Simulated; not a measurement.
## HfO2, response to strain

The parent structure is HfO$_{2}$ in the fluorite structure (space group Fm-3m, No. 225; a = 5.001 Å). Axes: x, y, z lie along the cube axes.

Strains are applied to the cell and any free atomic positions relax.

All numbers come from plane-wave PAW DFT at the LDA level (unnamed code 420 eV), without spin-orbit coupling.

Candidates:
(a) tensor shear ε_xy = +1.43 %
(b) tensor shear ε_xy = +1.14 %
(c) tensor shear ε_xy = +2.00 %

Notes on the quantities. energy relative to the base: free energy F.

### Question
Order them by energy relative to the base, lowest first.

### Answer
(b) tensor shear ε_xy = +1.14 % (+1.2 meV/atom), (a) tensor shear ε_xy = +1.43 % (+1.9 meV/atom), (c) tensor shear ε_xy = +2.00 % (+3.9 meV/atom)

Whether these cells are dynamically stable was not tested. This is not the structure that HfO2 has at room temperature and ambient pressure.
